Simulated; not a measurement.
Start from W in the bcc (W type) structure (space group Im-3m, No. 229; a = 3.184 Å; relaxed with 0.1 eV smearing). Axes: x, y, z lie along the cube axes.

(Cell as relaxed with PBE.)

Levels (PAW): PBE (420 eV, no spin-orbit coupling); r2SCAN (500 eV, scalar-relativistic without spin-orbit coupling).

Each level relaxes its own structure.

```csv
base,PBE,r2SCAN
volume per atom,16.14 Å³,15.91 Å³
lattice parameter a,3.184 Å,3.169 Å
band gap,zero,zero
```

Now apply this change: biaxial strain −0.57 %, plane normal [110], relaxed out of plane (Cartesian); in-plane vectors clamped, the third vector and the atoms free.

```json
[
 {"quantity": "mean in-plane stress (compression positive)", "PBE": "+3.1 GPa", "r2SCAN": "(withheld)"},
 {"quantity": "volume per atom", "PBE": "16.03 Å³", "r2SCAN": "(withheld)"}
]
```

Question: What does r2SCAN give?

Answer: 
- mean in-plane stress (compression positive), r2SCAN: +3.3 GPa
- volume per atom, r2SCAN: 15.80 Å³

PBE's in-plane stress lies 0.2 GPa below r2SCAN's; PBE's volume per atom lies 0.23 Å³ above r2SCAN's (1.4 %). Neither level is exact; r2SCAN is the comparison here, not a measurement.

No phonon test of stability was made. The final runs are not spin-polarised.
